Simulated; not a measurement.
Start of a relaxation of MgF2-1T on MgF2-1T (facing F atop F, which symmetry holds and which is mostly a maximum against sliding):

```
CELL_PARAMETERS angstrom
      3.09558     0.00000     0.00000
     -1.54779     2.68085     0.00000
      0.00000     0.00000    25.86400
ATOMIC_POSITIONS crystal
  F  0.66667 0.33333 0.34797
  Mg 0.00000 0.00000 0.39402
  F  0.33333 0.66667 0.44007
  F  0.33333 0.66667 0.55993
  Mg 0.00000 0.00000 0.60598
  F  0.66667 0.33333 0.65203
```

Calculation: PBE+D3(BJ) (plane waves to 420 eV, PAW). Scalar-relativistic, without spin–orbit coupling. Its k-point mesh 12×12×1, Fermi–Dirac width 0.01 eV. A dipole correction is on.

Held fixed: the whole cell; free forces relaxed under 0.012 eV/Å.

Task: What does it relax into, and how much energy is released?

Result: The energy falls by 1.108 eV, and the end has space group P-6m2, which the start had and the run cannot lower; the largest move of an atom within the cell is 0.527 Å (F6).

```
CELL_PARAMETERS angstrom
      3.09558     0.00000     0.00000
     -1.54779     2.68085     0.00000
      0.00000     0.00000    25.86400
ATOMIC_POSITIONS crystal
  F  0.66667 0.33333 0.36835
  Mg 0.00000 0.00000 0.40493
  F  0.33333 0.66667 0.44139
  F  0.33333 0.66667 0.55861
  Mg 0.00000 0.00000 0.59507
  F  0.66667 0.33333 0.63165
```
